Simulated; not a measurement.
fcc Ag: the defect Zn on the Ag site

Computed with PBE, PAW (plane waves to 420 eV). Cell and caveats: 32-site cell; 6×6×6 shifted k-points; start: the Ag site; finite-size errors of tenths of an eV; the relaxation kept the symmetry of the starting site.

Neighbours after relaxation, in Å: of the Zn atom: Ag 2.91, Ag 2.91, Ag 2.91, Ag 2.91, Ag 2.91, Ag 2.91, Ag 2.91, Ag 2.91 (the shell may go on).

Formation energies E_f are those of the neutral cell. Chemical conditions: host crystal and elements as references (Δμ(Ag) = 0.00 eV, Δμ(Zn) = 0.00 eV; Zn taken from its element, since no compound that bounds it was computed at this level; only phases computed here count, gases as isolated molecules at 0 K). Reference phases: Ag: fcc Ag, Zn: hcp Zn.

| charge | moment (μB) | point group | largest move off a lattice site (Å) | E_f, host crystal and elements as references (eV) |
|---|---|---|---|---|
| 0 | not spin-polarised | Oh | 0.02 | -0.07 |

Point groups are those of the whole cell at tolerances of 0.03 and 0.1 Å ("near" where only the looser one holds); none is given for unsettled states.

All states together cost around 8 core-minutes (rough).
